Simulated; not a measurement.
Model: beta-cristobalite SiO2(111) with single silanols, 2x2 cell, lowest Si atoms H-capped and held; cell 10.3 x 10.3 Å at 60°; in-plane lattice constant set by hand; about 7 Å thick over the host's atoms, 24 atoms held. These are PBE-D3(BJ) (plane waves to 420 eV, PAW) values and carry that method's errors. k mesh 1 x 1 x 1. The slab states were run without spin polarisation. Slab thickness, cell and mesh are as stated and are not converged limits. Energies are static: no zero-point or thermal part. Each state was relaxed from one prepared geometry.

One H2O a cell is brought to the surface left by an earlier step (the surface fragment of SiF4 exchanges a second ligand with a neighbouring O-H group), after HF has left. Relaxed result near the molecule:

| atom | x (Å) | y (Å) | z (Å) |
|---|---|---|---|
| Si(12) | 7.961 | 4.082 | 7.570 |
| O(17) | 11.802 | 0.803 | 7.468 |
| O(34) | 6.750 | 0.690 | 7.460 |
| O(48) | 9.628 | 0.706 | 8.930 |
| O(50) | 8.154 | 3.175 | 8.954 |
| O(54) | 15.382 | -0.214 | 9.263 |
| H(55) | 5.786 | 0.062 | 9.845 |
| Si(a0) | 8.801 | 1.878 | 9.714 |
| F(a2) | 7.580 | 1.142 | 10.447 |
| F(a4) | 9.755 | 2.426 | 10.857 |
| O(c0) | 12.530 | -0.771 | 10.109 |
| H(c1) | 12.224 | 0.023 | 10.573 |
| H(c2) | 13.472 | -0.592 | 9.919 |

Task: What is the adsorption energy against the free H2O and the slab before, and how much of it is dispersion?

Result: -0.31 eV (negative: bound); the D3 term gives -0.11 eV of it. Its closest contacts to the rest of the cell: H(c2)...O(54) 2.05 Å, H(c2)...H(55) 2.72 Å, O(c0)...O(54) 3.03 Å.

The cristobalite slab is an idealised model of a hydroxylated silica surface, not a relaxed bulk phase.
